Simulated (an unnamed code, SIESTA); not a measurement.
A SIESTA input for a self-consistent single point of SrBi3 (Pm-3m, 4 atoms in the cell) (DFT, LDA PW92, numerical atomic orbitals DZP, PseudoDojo LDA standard norm-conserving potentials (rewritten from UPF to PSML)):

```
# files in the folder: Sr.psml Bi.psml (PseudoDojo LDA standard)
SystemName  SrBi3
SystemLabel srbi3

NumberOfAtoms                4
NumberOfSpecies              2
%block ChemicalSpeciesLabel
  1 38 Sr
  2 83 Bi
%endblock ChemicalSpeciesLabel
LatticeConstant              1.0 Ang
%block LatticeVectors
     5.049694000    0.000000000    0.000000000
     0.000000000    5.049694000    0.000000000
     0.000000000    0.000000000    5.049694000
%endblock LatticeVectors
AtomicCoordinatesFormat      Bohr
%block AtomicCoordinatesAndAtomicSpecies
     0.000000000    0.000000000    0.000000000  1
     4.771269337    4.771269337    0.000000000  2
     0.000000000    4.771269337    4.771269337  2
     4.771269337    0.000000000    4.771269337  2
%endblock AtomicCoordinatesAndAtomicSpecies

XC.functional                LDA
XC.authors                   PW92
PAO.BasisSize                DZP
PAO.EnergyShift              0.01 Ry
MeshCutoff                   400 Ry
%block kgrid.MonkhorstPack
    5   0   0  0.0
    0   5   0  0.0
    0   0   5  0.0
%endblock kgrid.MonkhorstPack
OccupationFunction           MP
OccupationMPOrder            0
ElectronicTemperature        1160.45 K

MaxSCFIterations             150
SCF.Mixer.Method             Broyden
SCF.Mixer.Weight             0.1
SCF.Mixer.History            6
SCF.DM.Tolerance             1.0E-05
Diag.ParallelOverK           true
WriteForces                  true
Charge.Mulliken              end
```

**Question.** Translate this input to the unnamed code.

**Answer.** One input that does it (others would too):

Unnamed-code input:
```yaml
crystal:
  lattice:
    - [5.049694, 0.000000, 0.000000]
    - [0.000000, 5.049694, 0.000000]
    - [0.000000, 0.000000, 5.049694]
  atoms:
    - { symbol: Sr, position_ang: [0.000000, 0.000000, 0.000000] }
    - { symbol: Bi, position_ang: [2.524847, 2.524847, 0.000000] }
    - { symbol: Bi, position_ang: [0.000000, 2.524847, 2.524847] }
    - { symbol: Bi, position_ang: [2.524847, 0.000000, 2.524847] }
kpoints:
  mp_grid: { grid: [5, 5, 5] }
hamiltonian:
  xc: lda
  pseudopotentials: { paw: { folder: ./paw }, kind: paw }
scf:
  occupations: { method: gaussian, width: 0.0073 Ry }
output:
  forces: true
  eigenvalues: true
  stress: true
```

Basis, cutoffs, solver keys and any potentials are the target program's own. This input uses DFT, LDA (PW92), plane waves, PAW files made with PBE. LDA parametrisations can differ slightly between programs. The width in Ry is rounded to four decimals. Both were run: pressure -2.13 GPa in SIESTA and -3.15 in the unnamed code. The unnamed code's pressure is the one without its finite-basis correction.

On SIESTA: the starting cell comes from a database of computed structures (which also holds hypothetical and non-ambient phases and stackings), without a prior relaxation at this level. Its lattice was rescaled by a random factor within 2.5 % of one. Values carry the incompleteness of an atom-centred basis.

On the unnamed code: the starting cell comes from a database of computed structures (which also holds hypothetical and non-ambient phases and stackings), without a prior relaxation at this level. Its lattice was rescaled by a random factor within 2.5 % of one. With a pressure of about -3 GPa the cell is away from its equilibrium volume at this level.
